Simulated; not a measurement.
## A computed series for GaSe: stacking variants

Take GaSe in the beta-GaS type structure (space group P6_3/mmc, No. 194; layered, stacked along the Cartesian z axis) as the base.

```xyz
8
Lattice="3.7048 0.0000 0.0000 -1.8524 3.2085 0.0000 0.0000 0.0000 15.5083" Properties=species:S:1:pos:R:3 pbc="T T T"
Ga     0.0000     2.1390     2.6710
Ga     1.8524     1.0695    10.4251
Ga     1.8524     1.0695    12.8374
Ga     0.0000     2.1390     5.0832
Se     0.0000     2.1390     9.2459
Se     1.8524     1.0695     1.4917
Se     1.8524     1.0695     6.2624
Se     0.0000     2.1390    14.0166
```

Each stacking is fully relaxed; a/√3 is a third of the long diagonal of a hexagonal layer's cell, and shifts in brackets are in units of the in-plane vectors.

Calculations: plane-wave PAW DFT at the PBEsol-D3(BJ) level (unnamed code 420 eV), without spin-orbit coupling.

Notes on the quantities. gap character: in this cell's own zone, which can be folded.

| variant | band gap | gap character | density |
|---|---|---|---|
| base | 0.82 eV | indirect, Γ → M | 5.36 g/cm³ |
| one layer a cell, next layer shifted by a/√3 one way, start R3m | 0.77 eV | indirect, T → F | 5.38 g/cm³ |
| one layer a cell, next layer not shifted, start P-6m2 | 1.35 eV | indirect, H–A (87 % along) → A | 4.96 g/cm³ |
| two layers a cell, second shifted by a/√3 one way, start P-6m2 | 0.81 eV | indirect, Γ → k = (0, -1/2, 1/3) in the run's primitive reciprocal basis | 5.38 g/cm³ |
| two layers a cell, second turned by 180° and shifted by a/√3 one way, start P6_3/mmc | 1.35 eV | indirect, Γ–M (12 % along) → Γ | 4.97 g/cm³ |
| two layers a cell, second turned by 180° and shifted by a/√3 the other way, start P6_3/mmc | 0.72 eV | direct at Γ | 5.40 g/cm³ |

Whether these cells are dynamically stable was not tested. Labels are those of the standard path for the cell's own space group.
